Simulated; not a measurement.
Here is the system:

A slab with vacuum along the third vector:

```
CELL_PARAMETERS angstrom
      4.52920     0.00000     0.00000
      0.00000     5.53403     0.00000
      0.00000     0.00000    28.50000
ATOMIC_POSITIONS crystal
  O  0.70152 0.54347 0.29103
  O  0.79848 0.04347 0.29103
  Ir 0.97535 0.31982 0.31794
  Ir 0.52465 0.81982 0.31794
  O  0.19637 0.61765 0.34470
  O  0.30363 0.11765 0.34470
  O  0.69025 0.86766 0.38204
  O  0.80975 0.36766 0.38204
  Ir 0.00452 0.66080 0.40828
  Ir 0.49548 0.16080 0.40828
  O  0.19078 0.95447 0.43691
  O  0.30922 0.45447 0.43691
  O  0.68921 0.19595 0.47197
  O  0.81079 0.69595 0.47197
  Ir 0.00000 0.99053 0.50000
  Ir 0.50000 0.49053 0.50000
  O  0.18921 0.28512 0.52803
  O  0.31079 0.78512 0.52803
  O  0.69078 0.52660 0.56309
  O  0.80922 0.02660 0.56309
  Ir 0.99548 0.32027 0.59172
  Ir 0.50452 0.82027 0.59172
  O  0.19025 0.61341 0.61796
  O  0.30975 0.11341 0.61796
  O  0.69637 0.86342 0.65530
  O  0.80363 0.36342 0.65530
  Ir 0.02465 0.66125 0.68206
  Ir 0.47535 0.16125 0.68206
  O  0.20152 0.93759 0.70897
  O  0.29848 0.43759 0.70897
```

Set-up: 30 atoms, Ir10O20, 12.0 Å thick at the start; mesh 8x7x1; 0.1 eV smearing; dipole correction on; single point; on the structure that PBE left under its start's symmetry; no spin, no spin-orbit, no U.

Q: Estimate the surface energy (mean of both faces) that r2SCAN, at the PBE geometry run with an electronic-structure code returns for this input.

A: 2.00 J/m²

Q: What work function of the top face does r2SCAN, at the PBE geometry give?

A: 5.41 eV
